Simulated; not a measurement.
Start of a relaxation of antifluorite Mg2Si (0 0 1) on zinc-blende CdTe (0 0 1) (film strained to the substrate, started from cuts of the bulks and a machine-learned relaxation; slabs Cd4Te4 and Mg8Si4, which can lie off the formulas), prepared with a machine-learned potential:

```
CELL_PARAMETERS angstrom
      4.68105     0.00000    -0.07801
      0.00000     4.68105    -0.10547
     -2.02439     1.69910    25.25327
ATOMIC_POSITIONS crystal
  Cd 0.05510 0.85706 0.21361
  Cd 0.47432 0.30905 0.08265
  Cd 0.36087 0.80207 0.47576
  Cd 0.61108 0.33324 0.34536
  Te 0.01221 0.36939 0.14746
  Te 0.48711 0.83320 0.01598
  Te 0.16686 0.31693 0.41694
  Te 0.59030 0.84812 0.28057
  Mg 0.45211 0.24509 0.67312
  Mg 0.94958 0.74497 0.67394
  Mg 0.88499 0.77707 0.55344
  Mg 0.37395 0.28040 0.55009
  Mg 0.57370 0.19609 0.91665
  Mg 0.08923 0.72278 0.91605
  Mg 0.02144 0.71619 0.79467
  Mg 0.51723 0.22005 0.79490
  Si 0.98468 0.23055 0.73383
  Si 0.41782 0.76207 0.61471
  Si 0.09698 0.21510 0.96688
  Si 0.55350 0.71100 0.85259
```

Calculation: PBE (plane waves to 420 eV, PAW). No spin–orbit coupling; the runs are not spin-polarised. Its k-point mesh 5×5×1, Fermi–Dirac width 0.05 eV.

Held fixed: cell quantities a, b, gamma; free forces relaxed under 0.04 eV/Å.

Problem. What does it relax into, and how much energy is released?

Solution. The energy falls by 1.358 eV, and the end has space group P1.

```
CELL_PARAMETERS angstrom
      4.67237     0.00021    -0.29539
      0.00877     4.68083     0.11424
     -3.17842     2.90063    26.14605
ATOMIC_POSITIONS crystal
  Cd 0.98519 0.86996 0.23423
  Cd 0.28922 0.46837 0.10385
  Cd 0.71978 0.52497 0.46568
  Cd 0.60911 0.26824 0.36336
  Te 0.88358 0.41675 0.17191
  Te 0.43162 0.00855 0.05074
  Te 0.18605 0.13044 0.43631
  Te 0.54974 0.81787 0.30038
  Mg 0.42225 0.31075 0.66094
  Mg 0.92279 0.80711 0.66125
  Mg 0.79750 0.91934 0.53986
  Mg 0.29703 0.40640 0.53852
  Mg 0.65938 0.11950 0.90659
  Mg 0.16951 0.61951 0.90659
  Mg 0.04713 0.71445 0.78248
  Mg 0.54768 0.21378 0.78238
  Si 0.98256 0.26228 0.71946
  Si 0.35739 0.86025 0.59793
  Si 0.20874 0.08259 0.95543
  Si 0.60681 0.66931 0.84130
```
